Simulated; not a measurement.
**ZnO: response to strain**

Take ZnO in the wurtzite structure (space group P6_3mc, No. 186) as the base.

```xyz
4
Lattice="3.2795 0.0000 0.0000 -1.6397 2.8401 0.0000 0.0000 0.0000 5.2937" Properties=species:S:1:pos:R:3 pbc="T T T"
Zn     0.0000     1.8934     0.0077
Zn     1.6397     0.9467     2.6546
O      0.0000     1.8934     2.0145
O      1.6397     0.9467     4.6613
```

Cartesian axes are those of the cell as printed.

Strains are applied to the cell and any free atomic positions relax.

Method: PBE/PAW, no SOC.

Notes on the quantities. pressure: mean of the normal stresses, compression positive.

```tsv
change	pressure	band gap	volume per atom
base	0.00 GPa	0.74 eV	12.33 Å³
uniaxial strain ε_zz = +0.60 %	-0.76 GPa	0.73 eV	12.40 Å³
uniaxial strain ε_zz = +1.20 %	[?]	[?]	12.47 Å³
uniaxial strain ε_zz = +1.80 %	-2.23 GPa	0.69 eV	12.55 Å³
uniaxial strain ε_zz = +2.40 %	-2.93 GPa	0.67 eV	12.62 Å³
uniaxial strain ε_zz = +3.00 %	-3.61 GPa	0.66 eV	12.70 Å³
```

Task: Complete the table.

Result: 
- uniaxial strain ε_zz = +1.20 %, pressure: -1.50 GPa
- uniaxial strain ε_zz = +1.20 %, band gap: 0.71 eV

No phonon test of stability was made.
